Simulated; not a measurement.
## Functionals side by side, with their cost (level): a (111) slab of Nb3Sn (cut from a parent of space group no. 223; 16 atoms in the cell)

Cell: a = 7.4171 Å, b = 7.4171 Å, c = 21.3798 Å, α = 90.00°, β = 90.00°, γ = 60.00°.

Program: an electronic-structure code, PAW files; each row names its functional.

Base settings: basis.ecutwfc = 420 eV; kpoints.mp_grid.grid = 4 4 1; hamiltonian.xc = pbe; hamiltonian.pseudopotentials = {kind: paw} (the program's default PAW files); scf.occupations.method = gaussian; scf.occupations.width = 0.2 eV; efield.axis = 3; efield.dipole_correction = true.

Differences are taken from r2SCAN (basis.ecutwfc: 420 eV → 500 eV), a reference of convenience: it is no measurement, and no ranking of the functionals follows. Where a row names another cutoff or potentials, its difference holds that change too.

Core times come from one kind of shared machine and are given to one figure; runs under 30 s give none.

The starting cell comes from a database of computed structures (which also holds hypothetical and non-ambient phases and stackings), without a prior relaxation at this level. The slab is cut from that crystal, and its faces are unrelaxed. Its lattice was rescaled in the plane by a random factor within 2.5 % of one. Spin polarisation is off. In the base run, forces exceed 1 eV/Å.

```csv
level,largest difference in the force on any atom (eV/Å),core time / reference (rough)
LDA (PW92),0.493,0.2
PBEsol,0.253,0.3
RPBE,0.394,0.3
revPBE,0.338,0.3
BLYP,0.680,0.2
PBE,0.187,0.2
r2SCAN (basis.ecutwfc: 420 eV → 500 eV),0.000,1
```

Keys are those of the program.
